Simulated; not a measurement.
A periodic model of molten In₂₄O₃₉W: The frame is taken from the liquid, at a set temperature of 2400 K (mean kinetic temperature of the stretch 2334 K), run with the CHGNet potential and a short-range wall. O atoms were pushed apart under 1.9 Å during the dynamics, to hinder bonds among them. The volume is set by the preparation, not predicted. It is a model cell: composition and starting density were chosen by hand, and all elements were melted together. Levels lie close to the Fermi energy in this frame, and no moments were tried. The stretch lasted under a few ps.

```yaml
crystal:
  lattice:
    - [9.67885, 0.00000, 0.00000]
    - [0.00000, 9.67885, 0.00000]
    - [0.00000, 0.00000, 9.67885]
  atoms:
    - { symbol: In, position: [0.93876, 0.11396, 0.63960] }
    - { symbol: In, position: [0.17401, 0.10723, 0.30496] }
    - { symbol: In, position: [0.83118, 0.16577, 0.28129] }
    - { symbol: In, position: [0.76348, 0.59070, 0.68163] }
    - { symbol: In, position: [0.56396, 0.27198, 0.22250] }
    - { symbol: In, position: [0.52435, 0.63651, 0.36789] }
    - { symbol: In, position: [0.64544, 0.34406, 0.57122] }
    - { symbol: In, position: [0.28750, 0.43807, 0.23401] }
    - { symbol: In, position: [0.26776, 0.50983, 0.83218] }
    - { symbol: In, position: [0.59034, 0.03220, 0.58004] }
    - { symbol: In, position: [0.76820, 0.97073, 0.89917] }
    - { symbol: In, position: [0.26028, 0.77476, 0.12118] }
    - { symbol: In, position: [0.81835, 0.82927, 0.39740] }
    - { symbol: In, position: [0.54175, 0.24103, 0.88029] }
    - { symbol: In, position: [0.09148, 0.48796, 0.58206] }
    - { symbol: In, position: [0.55309, 0.57919, 0.02091] }
    - { symbol: In, position: [0.91902, 0.49903, 0.33566] }
    - { symbol: In, position: [0.01731, 0.76105, 0.78256] }
    - { symbol: In, position: [0.86692, 0.73033, 0.09957] }
    - { symbol: In, position: [0.13753, 0.08499, 0.95449] }
    - { symbol: In, position: [0.42420, 0.84967, 0.83317] }
    - { symbol: In, position: [0.28332, 0.21272, 0.68716] }
    - { symbol: In, position: [0.17785, 0.76010, 0.43329] }
    - { symbol: In, position: [0.50548, 0.95984, 0.20438] }
    - { symbol: O, position: [0.76655, 0.65136, 0.32503] }
    - { symbol: O, position: [0.78797, 0.27115, 0.07233] }
    - { symbol: O, position: [0.31310, 0.22880, 0.18501] }
    - { symbol: O, position: [0.27985, 0.41686, 0.61754] }
    - { symbol: O, position: [0.78503, 0.52459, 0.01316] }
    - { symbol: O, position: [0.92222, 0.69264, 0.59090] }
    - { symbol: O, position: [0.96906, 0.21196, 0.85858] }
    - { symbol: O, position: [0.70767, 0.33481, 0.34452] }
    - { symbol: O, position: [0.27160, 0.05662, 0.81793] }
    - { symbol: O, position: [0.02914, 0.48056, 0.79946] }
    - { symbol: O, position: [0.29355, 0.56327, 0.04428] }
    - { symbol: O, position: [0.82082, 0.04036, 0.47904] }
    - { symbol: O, position: [0.30421, 0.92670, 0.27519] }
    - { symbol: O, position: [0.49391, 0.63439, 0.82910] }
    - { symbol: O, position: [0.57215, 0.56887, 0.58437] }
    - { symbol: O, position: [0.13539, 0.19318, 0.54523] }
    - { symbol: O, position: [0.07065, 0.37209, 0.36399] }
    - { symbol: O, position: [0.50881, 0.22256, 0.65470] }
    - { symbol: O, position: [0.86026, 0.36018, 0.57582] }
    - { symbol: O, position: [0.72225, 0.39075, 0.81665] }
    - { symbol: O, position: [0.01070, 0.09313, 0.15868] }
    - { symbol: O, position: [0.32618, 0.61125, 0.36739] }
    - { symbol: O, position: [0.99923, 0.40286, 0.09072] }
    - { symbol: O, position: [0.74510, 0.91177, 0.10406] }
    - { symbol: O, position: [0.51180, 0.48561, 0.22636] }
    - { symbol: O, position: [0.55119, 0.00844, 0.83388] }
    - { symbol: O, position: [0.56581, 0.13073, 0.06695] }
    - { symbol: O, position: [0.59772, 0.84428, 0.39578] }
    - { symbol: O, position: [0.76947, 0.75482, 0.79915] }
    - { symbol: O, position: [0.48645, 0.77028, 0.13227] }
    - { symbol: O, position: [0.33511, 0.32126, 0.88855] }
    - { symbol: O, position: [0.02451, 0.88801, 0.43282] }
    - { symbol: O, position: [0.04202, 0.67463, 0.19928] }
    - { symbol: O, position: [0.38200, 0.93723, 0.60528] }
    - { symbol: O, position: [0.18352, 0.81554, 0.91880] }
    - { symbol: O, position: [0.98792, 0.96805, 0.82971] }
    - { symbol: O, position: [0.72683, 0.10271, 0.72626] }
    - { symbol: O, position: [0.21213, 0.71742, 0.67209] }
    - { symbol: O, position: [0.57788, 0.09808, 0.33847] }
    - { symbol: W, position: [0.88851, 0.36682, 0.93903] }
```

The numbers are results of PBE, scalar-relativistic without spin-orbit coupling (plane waves to 420 eV, PAW), not measurements. Sampling: the zone centre alone; Fermi-Dirac width 0.1 eV; no spin polarisation. One k-point is coarse where levels lie close to the Fermi energy, as here: forces can move by some tenths of an eV/Å on a denser mesh.

Problem. What static pressure (without the ions' kinetic part) does the frame have on this sampling and cutoff?

Solution. 3.71 GPa

Problem. Which atoms bear the largest forces, and how large is the r.m.s. force component?

Solution. In6 (5.06 eV/Å along [0.73, 0.46, 0.50]), In20 (4.44 eV/Å along [-0.75, 0.02, 0.66]), O29 (4.28 eV/Å along [-0.27, 0.93, 0.26]), O32 (4.19 eV/Å along [0.76, 0.36, 0.54]), O46 (4.01 eV/Å along [-1.00, 0.08, -0.01]), In5 (3.94 eV/Å along [-0.81, 0.09, -0.57]), In13 (3.85 eV/Å along [0.29, 0.74, 0.60]), O53 (3.83 eV/Å along [0.28, 0.63, 0.72]). The r.m.s. component is 1.37 eV/Å.
